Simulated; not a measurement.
Take a 16-atom supercell of SiC in the wurtzite structure (space group P6_3mc, No. 186; a = 3.092 Å, c = 5.074 Å) at its relaxed geometry as the base.

(Cell as relaxed with PBE.)

Levels (PAW): PBE (420 eV, no SOC); r2SCAN (500 eV, no SOC).

Each level relaxes its own structure.

Modification: one Si atom is replaced by S, atoms relaxed at fixed cell, starting from a slightly rattled geometry.

```tsv
quantity	PBE	r2SCAN
pressure	4.5 GPa	[?]
largest displacement of a host atom from its site in the perfect cell	0.63 Å	[?]
shift of the substituted atom off its lattice site	0.17 Å	[?]
```

### Question
Given the PBE results, estimate those of r2SCAN.

### Answer

- pressure, r2SCAN: 5.0 GPa
- largest displacement of a host atom from its site in the perfect cell, r2SCAN: 0.62 Å
- shift of the substituted atom off its lattice site, r2SCAN: 0.17 Å

PBE's pressure lies 0.5 GPa below r2SCAN's; the two agree on the shift of the substituted atom off its lattice site. Neither level is exact; r2SCAN is the comparison here, not a measurement.

Other magnetic orders, which the real material may have, were not ruled out. In so small a cell the defect repeats every few ångströms: this is an ordered compound, not a dilute defect. Seeded moments were not kept for S on a Si site.
